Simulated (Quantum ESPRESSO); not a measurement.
A user runs Quantum ESPRESSO on GeRh (Pnma, 8 atoms in the cell) and asks whether the run is sound. The aim is a self-consistent single point with DFT, PBEsol, plane waves, GBRV 1.5 ultrasoft (PBESOL) pseudopotentials.

Cell that was meant: a = 5.7000 Å, b = 3.2500 Å, c = 6.4800 Å, α = 90.00°, β = 90.00°, γ = 90.00°.

Part of the input:

```fortran
    celldm(1) = 10.7714389104
    nat = 8
    ntyp = 2
    ecutwfc = 25
    ecutrho = 200
    occupations = 'smearing'
    smearing = 'marzari-vanderbilt'
    degauss = 0.0036749
```

Log, with long lists cut:

```
     Message from routine setup:
     using ibrav=0 with symmetry is DISCOURAGED, use correct ibrav instead
     G-vector sticks info
   [... lines left out ...]
        k(    2) = (   0.0000000   0.0000000  -0.4398148), wk =   0.0666667
        k(    3) = (   0.0000000   0.3507692   0.0000000), wk =   0.1333333
   [... 9 lines left out ...]

     Dense  grid:    38701 G-vectors     FFT dimensions: (  50,  30,  60)

     Smooth grid:    13687 G-vectors     FFT dimensions: (  36,  20,  40)

     Initial potential from superposition of free atoms

     starting charge     113.9964, renormalised to     116.0000

     negative rho (up, down):  2.167E-01 0.000E+00
     Self-consistent Calculation

     iteration #  1     ecut=    25.00 Ry     beta= 0.30

     negative rho (up, down):  2.235E-01 0.000E+00

     total energy              =   -1535.55088410 Ry
     estimated scf accuracy    <       2.13738520 Ry

     iteration #  2     ecut=    25.00 Ry     beta= 0.30

     negative rho (up, down):  2.255E-01 0.000E+00

     total energy              =   -1535.69248942 Ry
     estimated scf accuracy    <       0.33013274 Ry

     iteration #  3     ecut=    25.00 Ry     beta= 0.30

     negative rho (up, down):  2.287E-01 0.000E+00

     total energy              =   -1535.69389235 Ry
     estimated scf accuracy    <       0.06795572 Ry

   [... 7 blocks of this kind left out ...]

     iteration # 11     ecut=    25.00 Ry     beta= 0.30

     negative rho (up, down):  2.327E-01 0.000E+00

     total energy              =   -1535.70520080 Ry
     estimated scf accuracy    <          2.7E-09 Ry

     iteration # 12     ecut=    25.00 Ry     beta= 0.30

     negative rho (up, down):  2.328E-01 0.000E+00
     End of self-consistent calculation

     the Fermi energy is    16.4555 ev

!    total energy              =   -1535.70520084 Ry
     estimated scf accuracy    <          2.5E-10 Ry
     smearing contrib. (-TS)   =       0.00011173 Ry
     internal energy E=F+TS    =   -1535.70531257 Ry

     convergence has been achieved in  12 iterations

     negative rho (up, down):  2.328E-01 0.000E+00

     Forces acting on atoms (cartesian axes, Ry/au):

     atom    1 type  1   force =     0.00311381   -0.00000000    0.00644112
     atom    2 type  1   force =    -0.00311381    0.00000000   -0.00644112
     atom    3 type  1   force =    -0.00311381    0.00000000    0.00644112
     atom    4 type  1   force =     0.00311381   -0.00000000   -0.00644112
   [... lines left out ...]
     Total force =     0.023899     Total SCF correction =     0.000154
   [... lines left out ...]

     negative rho (up, down):  2.328E-01 0.000E+00
          total   stress  (Ry/bohr**3)                   (kbar)     P=    -2022.65
  -0.01372007   0.00000000   0.00000000        -2018.29        0.00        0.00
   0.00000000  -0.01380550   0.00000000            0.00    -2030.86        0.00
   0.00000000   0.00000000  -0.01372351            0.00        0.00    -2018.80

   JOB DONE.
```

### Question
Is this run sound? If not, what is wrong?

### Answer
The run is not sound. The plane-wave cutoff is far too low: 25 was meant in Ha (50 Ry), but `ecutwfc` is read in Ry. The input and log alone can't tell this slip from a cutoff simply chosen too low. A bare number is read in the key's own unit, and eV, Ry (13.6 eV) and Ha (27.2 eV) lie far apart, so the setting ends up far from the one that was meant. To fix it, convert the value to the unit that the key expects. The run converged in 12 iterations without an error; against the sound input the free energy rises by 3.48 eV/atom, the pressure goes from -2.48 to -202.3 GPa and the largest force barely changes in size (0.244 to 0.246 eV/Å), but the forces aren't sound: those on Rh change sign along c.

The sound input it was made from differs as follows (other fixes are possible):
```diff
-    ecutwfc = 25
-    ecutrho = 200
+    ecutwfc = 50
+    ecutrho = 400
```

With that input, the run converged in 11 iterations: free energy E − TS -20922.1411 eV; Fermi level (on the code's own zero) 16.41 eV; pressure -2.48 GPa; largest force (vector length) 0.244 eV/Å (DFT, PBEsol, plane waves, GBRV 1.5 ultrasoft (PBESOL) pseudopotentials).

On the sound input: the starting cell comes from a database of published, mostly measured structures (it also holds non-ambient and calculated ones), without a prior relaxation at this level. Spin polarisation is off. Without a gap this mesh is coarse (it stands for a supercell whose shortest vector is 13 Å).
